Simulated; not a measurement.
System: interstitial H in RbAlF4 (P4/mmm) (charge state +1). The step: several atoms move together, H the farthest; the atom moves 2.63 Å along (-0.50, 0.50, 0.00) of the unit cell; the moving atom starts with neighbours F at 1.15, F at 1.16, F at 2.19 Å and ends with 2 F at 1.16, F at 2.19 Å. A PBE band (plane-wave PAW, the Γ point alone, 108 host sites, 99 SCF runs with any check of the saddle's order, static, no finite-size correction) gives a forward barrier of 0.70 eV. The check of the saddle point's order was inconclusive, and it lies on a symmetry element of the cell, where a band can be held. The charge state is imposed; whether it is stable for some Fermi level was not computed. Sites that were not tried may lie lower.

Single points at the band's start and saddle point can refine it. Rough cost of one point, in units of the band's mean SCF on the same machine:

```tsv
Level	Cost of one point
PBE, a 2×2×2 k-point mesh shifted by half a step	about 9
r2SCAN at 500 eV, the Γ point alone	about 3
```

Q: Which of these move the barrier by more than 0.1 eV, and how far does each move it?

A: Not one does. PBE, a 2×2×2 k-point mesh shifted by half a step: 0.00 eV; r2SCAN at 500 eV, the Γ point alone: -0.06 eV. Each functional is compared with PBE at the same k-points.

The program is a first-principles code.
